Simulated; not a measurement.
**SiH2Cl2 on Si(111):F**

Model: Si(111) 1x1 surface, 6 top atoms, 3 bilayers, bottom bilayer H-capped and fixed, every top atom capped by F; cell 11.5 x 6.6 Å; about 7 Å thick over the host's atoms, 18 atoms held. All values below come from PBE-D3(BJ) (plane waves to 420 eV, PAW). k mesh 1 x 2 x 1. The slab states were run without spin polarisation. A thicker slab, a larger cell or a denser mesh can move such energies by a tenth of an eV or more. Each barrier is the saddle point's height over the relaxed start (climbing-image NEB, finished by a saddle search where needed); no vibrational corrections are included. A partial Hessian shows a single imaginary mode at each top, within the atoms moved. The ends were relaxed from one prepared geometry each.

1. SiH2Cl2 swaps its H for the surface F: the swap has one high barrier, after which the path dips to -0.50 eV against the start, slightly below the relaxed end (an image of the band, not a relaxed state); its highest point lies 1.23 eV over the start, 1.23 eV over the lowest state before it and 1.72 eV over the lowest state after it; reaction energy between the relaxed ends -0.47 eV. The reagent first adsorbs with -0.23 eV.
2. SiH2Cl2 swaps its Cl for the surface F: the path holds the step and a further gradual relaxation: its top lies 1.40 eV over the relaxed start, the energy is near 0.00 eV before the rise and +0.03 eV after the fall, and the fully relaxed end lies at -0.27 eV (the top comes from a saddle search, the energies along the path from an unfinished band). The reagent first adsorbs with -0.26 eV.

Negative energies mean that energy is released. Adsorption energies are against the free molecule and the surface state that the step starts from.
